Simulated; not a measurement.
System: CaTiO3 (Pnma, No. 62). Method: r²SCAN+rVV10 (PAW).

Numerical settings: plane-wave cutoff 560 eV, 6×6×6 k mesh, Fermi–Dirac smearing 0.01 eV, no spin polarisation, scalar-relativistic PAW data made under PBE.

Properties against volume:

Shape and atoms are relaxed at each volume.

```json
[
 {"V (Å³/atom)": "10.617", "P (GPa)": "8.67", "direct gap at Γ (eV)": "2.911"},
 {"V (Å³/atom)": "10.838", "P (GPa)": "4.11", "direct gap at Γ (eV)": "2.874"},
 {"V (Å³/atom)": "11.059", "P (GPa)": "0.00", "direct gap at Γ (eV)": "2.836"},
 {"V (Å³/atom)": "11.280", "P (GPa)": "-3.70", "direct gap at Γ (eV)": "2.798"},
 {"V (Å³/atom)": "11.502", "P (GPa)": "-7.03", "direct gap at Γ (eV)": "2.760"}
]
```

A straight line through the gaps at Γ against ln V gives a volume deformation potential dE_g(Γ)/d ln V of -1.9 eV: the gap at Γ widens under compression.

Note: the relaxation could not lower the start's symmetry, so the cell can be a saddle point above a distorted one; the bulk modulus comes from volumes at which shape and atoms were relaxed.
